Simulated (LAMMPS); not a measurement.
MD of liquid GaAs at zero pressure, 216 atoms, started from the melt; each row is its own run.

Method: classical MD, pair style bop, file GaAs.bop.table; code LAMMPS.

```csv
T (K),D(Ga) (cm²/s)
1200,6.50e-6
1500,2.09e-5
1650,4.92e-5
1880,5.81e-5
2100,0.000107
2400,0.000124
```

Problem. Fit an Arrhenius law, ln y = a + b / x, to these rows (x is the first column, y the second) and predict the run at x = 1350.

Solution. Least squares gives a = -5.7789 and b = -7323. The slope times kB gives an activation energy of 0.63 eV. At x = 1350 the fit predicts 1.36e-5 cm²/s. The run itself gave (1.23 ± 0.10) × 10^-5 cm²/s, so the fit is 11 % high.

Caution (row 1200): enthalpy drifts during the constant-pressure average: a transition or slow ageing; fluctuation values are void.

Caution: a run this short can hold a crystal over, or a liquid under, the potential's own melting point, which these runs don't give.

Caution: the real compound melts congruently only under the pressure of its own vapour and loses its more volatile element when open.

D is that of the 216-atom periodic cell, with no finite-size correction; a larger cell would give higher values.

Errors of D are the spread over four groups of atoms in one short run; a floor of about 5 %, a picked value, is safer.
